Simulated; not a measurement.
Start from Sb (space group R-3m, No. 166; a = 4.2657 Å, c = 10.6978 Å (hexagonal axes); relaxed with 0.1 eV smearing). Axes: x lies along a and z along c of the hexagonal cell.

Level of theory: PBEsol-D3(BJ), PAW, cutoff 420 eV, without spin-orbit coupling.

Perturbation: the cell is compressed by 2.96 % along z with no lateral relaxation, atoms relaxed at fixed cell.

**Question.** Predict the stress tensor and what it implies for the stiffness.

**Answer.** Stress of the strained cell less that of the base (GPa, compression positive):
```
    1.2     0.0     0.0
    0.0     1.2     0.0
    0.0     0.0     1.9
```

Then −Δσ_ii/ε with ε = -0.0296 gives secant stiffness values (nonlinear terms included at this strain): C33 ≈ 63 GPa, C13 ≈ 41 GPa and C23 ≈ 41 GPa.

As a check, the harmonic strain energy −½ V₀ Δσ:ε is 4.8 meV/atom; the computed energy rise is 4.8 meV/atom.

No phonon test of stability was made.
